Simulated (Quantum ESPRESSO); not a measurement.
Input and output of a self-consistent single point for Sb2Te3 (R-3m, 5 atoms in the cell) (Quantum ESPRESSO).

Method of the run: PBE, GBRV 1.5 ultrasoft (PBE) pseudopotentials (plane waves; Quantum ESPRESSO 7.5).

```
CELL_PARAMETERS angstrom
      2.13044    -1.23001    10.48655
      0.00000     2.46002    10.48655
     -2.13044    -1.23001    10.48655
ATOMIC_POSITIONS crystal
  Sb 0.60420 0.60420 0.60420
  Sb 0.39580 0.39580 0.39580
  Te 0.78254 0.78254 0.78254
  Te 0.21746 0.21746 0.21746
  Te 0.00000 0.00000 0.00000
```

Reference input (self-consistent single point, DFT, PBE, plane waves, GBRV 1.5 ultrasoft (PBE) pseudopotentials): ecutwfc = 40 Ry; ecutrho = 200 Ry; occupations = smearing; smearing = marzari-vanderbilt; degauss = 0.019992 Ry; potentials = {Sb: sb_pbe_v1.4.uspp.F.UPF, Te: te_pbe_v1.uspp.F.UPF}; K_POINTS = automatic 5 5 5 0 0 0; conv_thr = 1e-11 Ry; mixing_beta = 0.4. This run's input differs from it in these lines:

```diff
@@ -18,4 +18,4 @@
     occupations = 'smearing'
-    smearing = 'marzari-vanderbilt'
-    degauss = 0.019992
+    smearing = 'gaussian'
+    degauss = 0.02205
 /
```

Log, with long lists cut:

```
     Self-consistent Calculation

     iteration #  1     ecut=    40.00 Ry     beta= 0.40

---- Real-time Memory Report at c_bands before calling an iterative solver
           261 MiB given to the printing process from OS
           134 MiB allocation reported by mallinfo(arena+hblkhd)
------------------

     total energy              =    -449.18465127 Ry
     estimated scf accuracy    <       1.25462630 Ry

     iteration #  2     ecut=    40.00 Ry     beta= 0.40

---- Real-time Memory Report at c_bands before calling an iterative solver
           323 MiB given to the printing process from OS
   [... lines left out ...]

---- Real-time Memory Report at c_bands before calling an iterative solver
           332 MiB given to the printing process from OS
           179 MiB allocation reported by mallinfo(arena+hblkhd)
------------------

     total energy              =    -449.44584307 Ry
     estimated scf accuracy    <          1.0E-10 Ry

     iteration # 16     ecut=    40.00 Ry     beta= 0.40

---- Real-time Memory Report at c_bands before calling an iterative solver
           332 MiB given to the printing process from OS
           179 MiB allocation reported by mallinfo(arena+hblkhd)
------------------
     End of self-consistent calculation

     the Fermi energy is     7.4870 ev

!    total energy              =    -449.44584307 Ry
     estimated scf accuracy    <          2.3E-12 Ry
     smearing contrib. (-TS)   =      -0.00096016 Ry
     internal energy E=F+TS    =    -449.44488291 Ry

     convergence has been achieved in  16 iterations

     Forces acting on atoms (cartesian axes, Ry/au):

     atom    1 type  1   force =     0.00000000   -0.00000000    0.00605642
     atom    2 type  1   force =     0.00000000    0.00000000   -0.00605642
     atom    3 type  2   force =     0.00000000    0.00000000    0.01380871
     atom    4 type  2   force =    -0.00000000   -0.00000000   -0.01380871
     atom    5 type  2   force =     0.00000000   -0.00000000    0.00000000

     Total force =     0.021324     Total SCF correction =     0.000009

          total   stress  (Ry/bohr**3)                   (kbar)     P=       22.24
   0.00015315   0.00000000  -0.00000000           22.53        0.00       -0.00
   0.00000000   0.00015315   0.00000000            0.00       22.53        0.00
   0.00000000   0.00000000   0.00014728            0.00        0.00       21.67

   JOB DONE.
```

The run converged in 16 iterations. Against the reference run the free energy falls by 2.2 meV/atom, the pressure hardly changes (2.21 to 2.22 GPa) and the largest force goes from 0.380 to 0.355 eV/Å.

The starting cell comes from a database of computed structures (which also holds hypothetical and non-ambient phases and stackings), without a prior relaxation at this level. Its lattice was rescaled by a random factor within 2.5 % of one. The run gives no clean gap (levels at the Fermi energy touch, overlap or are partly filled at this smearing), which alone does not show that the compound is a metal.

Cost on one core of a shared machine: roughly 10 min.
